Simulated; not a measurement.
Worked example: self-consistent single point of InP (F-43m, 2 atoms in the cell) in the unnamed code.

Level of theory: PBEsol, PAW files made with PBE (plane waves; the unnamed code).

```yaml
crystal:
  lattice:
    - [0.00000, 2.93500, 2.93500]
    - [2.93500, 0.00000, 2.93500]
    - [2.93500, 2.93500, 0.00000]
  atoms:
    - { symbol: In, position: [0.00000, 0.00000, 0.00000] }
    - { symbol: P, position: [0.25000, 0.25000, 0.25000] }
```

Reference input (self-consistent single point, DFT, PBE, plane waves, PAW files): basis.ecutwfc = 420 eV; kpoints.mp_grid.grid = 7 7 7; hamiltonian.xc = pbe; hamiltonian.pseudopotentials = {kind: paw} (an earlier, softer set of the program's PAW files); scf.occupations.method = fermi_dirac; scf.occupations.width = 0.02 eV. This run's input differs from it in these lines:

Unnamed-code input:
```diff
@@ -14,3 +14,3 @@
 hamiltonian:
-  xc: pbe
+  xc: pbesol
   pseudopotentials: { paw: { folder: ./paw }, kind: paw }
```

The program printed (abridged):

```
SCF iter   1: F=—  HF=-6266.141179 eV  |F-HF|=—  |Δ(HF+E_count)|=         —  Δρ=3.27e-2  dr2=7.51e-1  ethr=3.10e-3  ⟨swp⟩=6.5  Hψ=1843  notcnv=0
all-band conjugate gradients solve this SCF's bands
preconditioner: auto → none
SCF iter   2: F=—  HF=-6265.938027 eV  |F-HF|=—  |Δ(HF+E_count)|=   2.03e-1  Δρ=1.54e-2  dr2=8.59e-2  ethr=3.10e-3  ⟨swp⟩=3.4  Hψ=628  notcnv=0
SCF iter   3: F=—  HF=-6265.924142 eV  |F-HF|=—  |Δ(HF+E_count)|=   1.39e-2  Δρ=5.89e-3  dr2=1.28e-2  ethr=4.77e-4  ⟨swp⟩=2.4  Hψ=432  notcnv=0
SCF iter   4: F=—  HF=-6265.922572 eV  |F-HF|=—  |Δ(HF+E_count)|=   1.57e-3  Δρ=8.13e-4  dr2=2.01e-4  ethr=7.11e-5  ⟨swp⟩=3.4  Hψ=531  notcnv=0
SCF iter   5: F=—  HF=-6265.922521 eV  |F-HF|=—  |Δ(HF+E_count)|=   5.10e-5  Δρ=1.98e-4  dr2=9.32e-6  ethr=1.12e-6  ⟨swp⟩=2.0  Hψ=445  notcnv=0
SCF iter   6: F=—  HF=-6265.922528 eV  |F-HF|=—  |Δ(HF+E_count)|=   7.04e-6  Δρ=1.85e-5  dr2=1.66e-7  ethr=5.18e-8  ⟨swp⟩=2.0  Hψ=330  notcnv=0
SCF iter   7: F=-6265.922528 eV  HF=-6265.922528 eV  |F-HF|=3.10e-9  |Δ(HF+E_count)|=   5.67e-8  Δρ=2.50e-6  dr2=5.77e-9  ethr=5.56e-10  ⟨swp⟩=7.0  Hψ=1359  notcnv=0
SCF 1 converged in 7 iterations: F = -6265.922528 eV  dr2 = 5.77e-9
Free energy (F): -6265.922528 eV
Internal energy: -6265.922528 eV  (E = F + TS)
E sigma→0 (E₀):  -6265.922528 eV
Fermi energy:    7.175955 eV
--- Forces (eV/Å), atoms counted from 1 ---
  atom   1  In     0.00000000    -0.00000000     0.00000000
  atom   2  P     -0.00000000     0.00000000    -0.00000000
--- Stress (GPa, compression-positive) ---
        0.295287       0.000000      -0.000000
        0.000000       0.295287       0.000000
       -0.000000       0.000000       0.295287
  P = ⅓ Tr σ = 0.2953 GPa (2.953 kbar)
  The stress holds the Pulay correction. Without it, at fixed plane waves, as pw.x and ABINIT print it: P = 0.2812 GPa
```

The run converged in 7 iterations. Against the reference run the pressure goes from 3.00 to 0.30 GPa and the gap on the mesh goes from 0.688 to 0.588 eV.

The starting cell has typed, rounded lattice constants, without a prior relaxation at this level. The unnamed code's pressure includes its estimate of the finite-basis (Pulay) stress.
